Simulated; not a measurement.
## A computed series for ZnSiP2: response to strain

Consider ZnSiP2 in the chalcopyrite structure (space group I-42d, No. 122; a = 5.353 Å, c = 10.445 Å). Axes: x, y, z lie along a, b, c of the conventional cell.

Strains are applied to the cell and any free atomic positions relax.

Method: plane-wave PAW DFT at the PBEsol level (unnamed code 420 eV), spin-orbit coupling left out.

Notes on the quantities. energy relative to the base: free energy F; pressure: mean of the normal stresses, compression positive.

```csv
variant,energy relative to the base,electron mass,band gap,hole mass,pressure
base,0 meV/atom,"1.4 mₑ along c, 0.25 mₑ across (at Γ)",1.16 eV,"0.16 mₑ along c, 0.37 mₑ across (at Γ)",0.0 kbar
uniaxial strain ε_xx = +0.75 %,+0.5 meV/atom,"1.4 mₑ along z, 0.25 mₑ across (at Γ)",1.15 eV,"0.16 mₑ along z, 0.37 mₑ across (at Γ)",-6.8 kbar
uniaxial strain ε_xx = +1.50 %,+1.9 meV/atom,"1.4 mₑ along z, 0.25 mₑ across (at Γ)",1.14 eV,"0.16 mₑ along z, 0.37 mₑ across (at Γ)",-13.3 kbar
uniaxial strain ε_xx = +2.25 %,+4.2 meV/atom,"1.5 mₑ along z, 0.25 mₑ across (at Γ)",1.14 eV,"0.16 mₑ along z, 0.37 mₑ across (at Γ)",-19.6 kbar
uniaxial strain ε_xx = +3.00 %,+7.4 meV/atom,"1.5 mₑ along z, 0.26 mₑ across (at Γ)",1.13 eV,"0.15 mₑ along z, 0.38 mₑ across (at Γ)",-25.7 kbar
```

Effective masses come from finite differences of ±0.01 Å⁻¹. Whether these cells are dynamically stable was not tested.
